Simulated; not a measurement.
**(Ga,Si)(N,C) alloys, wurtzite start, 32-atom cells**

Cells and atoms relaxed. Order is of the mixed sites (0 random, negative unlike neighbours favoured, positive like neighbours favoured). Cell (3) is a clustered arrangement and cell (4) an ordered one. Sheared cells and those that changed their type are left out. Enthalpies are against end members in the wurtzite type. The wurtzite type need not be the stable form of CSi, so that mixing against the stable forms can cost more.

These are PBE (plane waves to 420 eV, PAW) values and carry that method's errors. Scalar-relativistic, without spin–orbit coupling; PBE gaps are too small against experiment.

```csv
site fractions,space group,order in the first shell,volume (Å³/atom),mixing enthalpy (meV a site of the first mixed sublattice),PBE gap (eV)
"(1) Ga 0.250, Si 0.750, N 0.250, C 0.750",P1,+0.06,10.77,105,1.81
"(2) Ga 0.500, Si 0.500, N 0.500, C 0.500",P1,0.00,11.14,228,0.22
"(3) Ga 0.500, Si 0.500, N 0.500, C 0.500",P3m1,+0.50,11.33,…,0.00
"(4) Ga 0.500, Si 0.500, N 0.500, C 0.500",P1,-0.25,11.02,35,2.54
"(5) Ga 0.500, Si 0.500, N 0.500, C 0.500",P1,-0.08,11.07,196,1.32
"(6) Ga 0.875, Si 0.125, N 0.875, C 0.125",P1,-0.05,11.64,111,0.00
```

Q: Fill in the missing entries.

A: 
- (3) Ga 0.500, Si 0.500, N 0.500, C 0.500, mixing enthalpy (meV a site of the first mixed sublattice): 544
